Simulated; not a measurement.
Input:

```yaml
crystal:
  lattice:
    - [0.00000, 3.28439, 3.28439]
    - [3.20589, 0.00000, 3.28439]
    - [3.20589, 3.28439, 0.00000]
  atoms:
    - { symbol: Sn, position: [0.50000, 0.50000, 0.50000] }
    - { symbol: Sn, position: [0.75000, 0.75000, 0.75000] }
```

No spin polarisation.

The values are results of r2SCAN (PAW; 500 eV plane waves; no spin-orbit coupling), earlier PAW set, not measurements. Γ-centred 12×12×12 mesh, Fermi–Dirac width 0.05 eV.

Problem. Predict the pressure and space group.

Solution. The pressure (mean of the normal stresses, compression positive) is 1.1 GPa. The space group is I4_1/amd (No. 141).

The cells carry an imposed strain or load. No phonon test of stability was made. The cell was made from Sn in the diamond structure (space group Fd-3m, No. 227) by this change: uniaxial strain ε_xx = −2.39 %.
